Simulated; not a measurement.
Take InAs in the zinc blende structure (space group F-43m, No. 216; a = 6.0869 Å) as the base.

Perturbation: every In is replaced by Al; the structure is relaxed again.

Levels (PAW): PBEsol (420 eV, scalar-relativistic without spin-orbit coupling); PBEsol+SOC (420 eV, with spin-orbit coupling).

All levels and masses below are those of the resulting zinc blende AlAs, relaxed with PBEsol.

* **PBEsol valence-band top at Γ**: 0.00, 0.00, 0.00 eV
* **PBEsol electron mass**: 0.24, 0.24, 0.87 mₑ (at X)
* **PBEsol lowest conduction level above the VBM at special points**: X 1.34 eV; Γ 1.91 eV; L 2.05 eV; U 2.16 eV

### Question
How does going to PBEsol+SOC change the valence-band top at Γ, electron mass, lowest conduction level above the VBM at special points, and what is the hole mass with spin-orbit coupling?

### Answer
The valence-band top at Γ (three highest Kramers pairs, from the VBM) becomes 0.00, 0.00, -0.30 eV (PBEsol: 0.00, 0.00, 0.00 eV); the electron mass (principal values) stays 0.24, 0.24, 0.87 mₑ (at X); the lowest conduction level above the VBM at special points goes from X 1.34 eV; Γ 1.91 eV; L 2.05 eV; U 2.16 eV to X 1.25 eV; Γ 1.81 eV; L 1.96 eV; U 2.05 eV; the hole mass (degenerate bands, along [100]) amounts to 0.14, 0.46 mₑ (at Γ). The threefold valence maximum splits by Δso ≈ 0.30 eV.

Single points use the geometry relaxed with PBEsol. The spin-orbit shifts are approximate. The levels and masses belong to the bands next to the band gap. Effective masses come from finite differences of ±0.01 Å⁻¹. No phonon test of stability was made. The runs without spin-orbit coupling are not spin-polarised.
